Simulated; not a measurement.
Take MoS₂ in the 3R-MoS2 type structure (space group R3m, No. 160; layered, stacked along the Cartesian z axis) as the base.

```
CELL_PARAMETERS angstrom
      1.57661     0.91026     5.99789
     -1.57661     0.91026     5.99789
      0.00000    -1.82051     5.99789
ATOMIC_POSITIONS crystal
  Mo 0.00002 0.00002 0.00002
  S  0.75353 0.75353 0.75353
  S  0.57975 0.57975 0.57975
```

Cartesian axes are those of the cell as printed.

The values are results of PBE-D3(BJ) (PAW, spin-orbit coupling left out), earlier PAW set, not measurements.

Before the change:

The hole mass comes out as 1.0 mₑ along k, 0.59 mₑ across (at T).

Now apply this change: uniaxial strain ε_xx = +1.05 %, all other strain components held at zero, atoms relaxed at fixed cell.

Problem. Predict the new hole mass and energy relative to the base.

Solution. The hole mass becomes 0.54 mₑ along x, 0.60 mₑ along y, 1.0 mₑ along z (at T) (base: 1.0 mₑ along k, 0.59 mₑ across (at T)); the energy grows by 1.3 meV/atom.

The levels and masses belong to the bands next to the band gap. Effective masses come from finite differences of ±0.01 Å⁻¹. Along k means along the line from Γ to the band edge. Whether these cells are dynamically stable was not tested.
